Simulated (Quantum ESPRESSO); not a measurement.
# Several settings converged on KI (Fm-3m, 2 atoms in the cell)

```yaml
crystal:
  lattice:
    - [-3.51733, 0.00000, 3.51733]
    - [0.00000, 3.51733, 3.51733]
    - [-3.51733, 3.51733, 0.00000]
  atoms:
    - { symbol: K, position: [0.00000, 0.00000, 0.00000] }
    - { symbol: I, position: [0.50000, 0.50000, 0.50000] }
```

Base method: LDA (PZ), GBRV 1.5 ultrasoft (LDA) pseudopotentials (plane waves; Quantum ESPRESSO).

Base settings: ecutwfc = 40 Ry; ecutrho = 200 Ry; occupations = smearing; smearing = fermi-dirac; degauss = 0.0036749 Ry; potentials = {K: k_lda_v1.4.uspp.F.UPF, I: i_lda_v1.uspp.F.UPF}; K_POINTS = automatic 6 6 6 0 0 0; conv_thr = 1e-09 Ry; mixing_beta = 0.4.

Core times come from one kind of shared machine, to one figure; runs under 30 s give none.

**Zone-centre phonons against the SCF threshold**

In this ladder: occupations = fixed; smearing = default; degauss = default; nbnd = 12; ph.x.tr2_ph = 1e-14; ph.x.fildyn = dyn.G; ph.x.epsil = true; dynmat.x.fildyn = dyn.G; dynmat.x.asr = simple.

The mesh stays at the base's, so the ladder's end is converged at best in this setting alone.

Only quantities that move along the ladder and can be compared are tabulated.

| conv_thr | largest Born charge (mean of the diagonal) (e) | core time / last (rough) |
|---|---|---|
| 7.3e-05 Ry | 1.151 | 1 |
| 7.3e-07 Ry | 1.136 | 1 |
| 7.3e-09 Ry | 1.134 | 1 |
| 7.3e-13 Ry | 1.134 | 1 |

Coarsest conv_thr that holds the largest Born charge (mean of the diagonal) within 0.005 e of the last step, with all finer ones: 7.3e-07 Ry; the step before is off by 0.017 e.

**The force threshold of a relaxation**

On KI (I4mm, 2 atoms in the cell): one atom moved by 0.15 angstrom.

In this ladder: calculation = relax; tprnfor = default; tstress = default.

The mesh stays at the base's, so the ladder's end is converged at best in this setting alone.

Only quantities that move along the ladder and can be compared are tabulated.

```csv
forc_conv_thr,free energy less the last step's (meV/atom),largest force left (eV/Å),relaxation steps,core time / last (rough)
0.0078 Ry/bohr,5.29,0.1467,0,0.2
0.0019 Ry/bohr,0.00,0.0002,8,1.0
0.00078 Ry/bohr,0.00,0.0003,8,0.9
3.9e-05 Ry/bohr,0.00,0.0001,8,1
```

Coarsest forc_conv_thr that holds the free energy within 0.2 meV/atom of the last step, with all finer ones: 0.0019 Ry/bohr; the step before is off by 5.3 meV/atom.

Coarsest forc_conv_thr that holds the largest force left within 0.005 eV/Å of the last step, with all finer ones: 0.0019 Ry/bohr; the step before is off by 0.15 eV/Å.

**The dielectric constant against the mesh**

In this ladder: occupations = fixed; smearing = default; degauss = default; nbnd = 12; ph.x.tr2_ph = 1e-14; ph.x.trans = false; ph.x.epsil = true; ph.x.zeu = true.

Only quantities that move along the ladder and can be compared are tabulated.

| K_POINTS | largest Born charge (mean of the diagonal) (e) | mean ε∞ |
|---|---|---|
| automatic 2 2 2 0 0 0 | 1.626 | 4.273 |
| automatic 4 4 4 0 0 0 | 1.150 | 3.046 |
| automatic 6 6 6 0 0 0 | 1.134 | 2.982 |
| automatic 12 12 12 0 0 0 | 1.132 | 2.969 |

Coarsest K_POINTS that holds the largest Born charge (mean of the diagonal) within 0.05 e of the last step, with all finer ones: automatic 4 4 4 0 0 0; the step before is off by 0.49 e.

Coarsest K_POINTS that holds the mean ε∞ within 0.5 of the last step, with all finer ones: automatic 4 4 4 0 0 0; the step before is off by 1.3.

On the base run: the starting cell has typed, rounded lattice constants, without a prior relaxation at this level. Its lattice was rescaled by up to half a per cent.
